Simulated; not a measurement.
Input:

```
CELL_PARAMETERS angstrom
      3.84511     0.00000     0.00000
     -1.92255     3.32996    -0.03263
      0.00000    -0.06180     6.30566
ATOMIC_POSITIONS crystal
  Zn 0.66579 0.33159 0.99985
  Zn 0.33254 0.66509 0.49985
  S  0.66757 0.33514 0.62535
  S  0.33409 0.66818 0.12535
```

Wurtzite ZnS under a small yz shear strain: the cell was held fixed and only the atoms were relaxed, so shear stress remains. No spin polarisation.

Computed with PBE (plane waves to 420 eV, PAW, no SOC). k-mesh 10×10×5 (Γ-centred); smearing 0.05 eV (Fermi–Dirac).

### Question
Predict the gap character, electron mass and pressure.

### Answer
The gap character comes out as direct at Γ and the electron mass (principal values) is 0.16, 0.18, 0.18 mₑ. The pressure comes out as 0.0 kbar.

Effective masses come from finite differences of ±0.01 Å⁻¹. Relaxations keep the symmetry of their start, so a distortion to a lower symmetry or another phase is not found.

The program is an electronic-structure code.
